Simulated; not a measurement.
The reference is GaN in the wurtzite structure (space group P6_3mc, No. 186; a = 3.2186 Å, c = 5.2435 Å). Axes: x lies along a and z along c of the hexagonal cell.

Perturbation: uniaxial stress, 1 GPa compression along x; all other stress components relax to zero.

Method: PBE/PAW, scalar-relativistic without spin-orbit coupling, earlier PAW set.

Problem. Give the band edges at the high-symmetry points of the new zone, measured from its valence-band maximum.

Solution. 
```csv
point,valence edge (eV),conduction edge (eV)
Γ,0.00,1.70
Y,-0.95,5.04
C₀,-2.65,5.15
Σ₀,-2.65,5.15
Z,-0.51,4.06
A₀,-1.45,6.21
E₀,-1.45,6.21
T,-1.85,4.31
S,-0.99,4.96
R,-1.86,4.29
```

The gap is 1.70 eV, direct at Γ.

Load acts through the strain it causes; cell and atoms are relaxed under it. Stability under load was not tested beyond the relaxation. Labels are those of the standard path for the cell's own space group.
